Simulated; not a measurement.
Start from Mg$_{2}$Sn (space group Fm-3m, No. 225; a = 6.816 Å). Axes: x, y, z lie along the cube axes.

Calculations: PBE (PAW, without spin-orbit coupling).

Base values:

| Quantity | Result |
|---|---|
| Pressure | 0.0 GPa |
| Shortest interatomic distance | 2.951 Å |
| Band gap | zero |

It is then changed as follows: tensile biaxial strain of 2.11 % in the plane normal to [111], as in epitaxy on a mismatched substrate; the out-of-plane cell vector and the atoms relax.

What happens to the pressure?

The pressure (mean of the normal stresses, compression positive) goes from zero to -1.2 GPa.

How does this affect the energy relative to the base?

The energy rises by 6.2 meV/atom.

What happens to the shortest interatomic distance?

The shortest interatomic distance shrinks by 0.009 Å (2.951 Å → 2.942 Å).

How does this affect the band gap?

The band gap remains zero.

Stability against distortions was not tested.
